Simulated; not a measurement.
Adsorption energy and surface dipole of O2 on monolayer 1H MoS2, one in a 3x3 cell, started at the site 'bridge S-S (span 3.2 Å)', worked from the runs' numbers; total energies count from the potentials' own zero.

Host crystal: monolayer 1H MoS2, with a band gap (PBE, scalar-relativistic without spin-orbit coupling).

Calculation: PBE with D3(BJ) dispersion (plane waves to 420 eV, PAW).

Slab: 29 atoms; k 2x2x1, smearing 0.01 eV, dipole-corrected; 1 atoms held, the rest relaxed; no symmetry held; spin-polarised from one start with parallel moments (other orders not tried), ending with about 2.0 μB a cell; orders that need a larger cell were not tried, no spin-orbit, no U. At the end no host atom lies within bonding distance. In D3-corrected PBE it is, or lies within 0.03 eV of, the lowest of the starts that converged.

| quantity | value |
|---|---|
| slab with the adsorbate | -62003.845 eV |
| clean slab, same cell and mesh | -60873.796 eV |
| reference, O2(g) | -1129.944 eV |
| area of the cell | 79.05 Å² |
| change of the step from the bottom to the top vacuum level | -0.014 eV |

Task: What is the adsorption energy against this reference?

Result: E(slab + adsorbate) − E(slab) − E(reference) = -0.10 eV, so in this state the adsorbate is more stable than in the reference, at a coverage of 1.27 a nm².
